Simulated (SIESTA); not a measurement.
**A short convergence ladder for As (R-3m, 2 atoms in the cell)**

```
As
1.0
    3.69877    -1.88940     0.00000
    3.69877     1.88940     0.00000
    2.73362     0.00000     3.12698
As
2
Direct
  0.22700   0.22700   0.22700
  0.77300   0.77300   0.77300
```

Base method: SIESTA with GGA PBE, numerical atomic orbitals DZP, PseudoDojo PBE standard norm-conserving potentials (rewritten from UPF to PSML).

Base settings: XC.functional = GGA; XC.authors = PBE; potentials = PseudoDojo PBE standard; PAO.BasisSize = DZP; PAO.EnergyShift = 0.01 Ry; MeshCutoff = 300 Ry; kgrid.MonkhorstPack = 7 7 7; OccupationFunction = FD; ElectronicTemperature = 1160.45 K; MaxSCFIterations = 150.

Core times come from one kind of shared machine, to one figure; runs under 30 s give none.

**The force threshold of a relaxation**

On As (R-3m, 2 atoms in the cell): one atom moved by 0.15 angstrom.

In this ladder: MD.TypeOfRun = FIRE; MD.Steps = 40.

The mesh stays at the base's, so the ladder's end is converged at best in this setting alone.

Only quantities that move along the ladder and can be compared are tabulated.

```csv
MD.MaxForceTol,free energy less the last step's (meV/atom),largest force left (eV/Å),relaxation steps,core time / last (rough)
0.2 eV/Ang,0.62,0.1340,3,0.2
0.1 eV/Ang,0.05,0.0400,4,0.2
0.05 eV/Ang,0.05,0.0400,4,0.3
0.03 eV/Ang,0.02,0.0274,6,0.3
0.02 eV/Ang,0.01,0.0182,7,0.4
0.01 eV/Ang,0.00,0.0069,8,0.4
0.005 eV/Ang,0.00,0.0051,15,0.8
0.002 eV/Ang,0.00,0.0019,19,1
```

Coarsest MD.MaxForceTol that holds the free energy within 0.5 meV/atom of the last step, with all finer ones: 0.1 eV/Ang, at about 0.2 of the last step's time; the step before is off by 0.62 meV/atom.

Coarsest MD.MaxForceTol that holds the largest force left within 0.01 eV/Å of the last step, with all finer ones: 0.01 eV/Ang, at about 0.4 of the last step's time; the step before is off by 0.016 eV/Å.

On the base run: the starting cell has typed, rounded lattice constants, without a prior relaxation at this level. Its lattice was rescaled by up to half a per cent. Values carry the incompleteness of an atom-centred basis. In the base run, with a pressure of about 6 GPa the cell is away from its equilibrium volume at this level.

Left out of this page: 1 run of the series failed or unconverged.
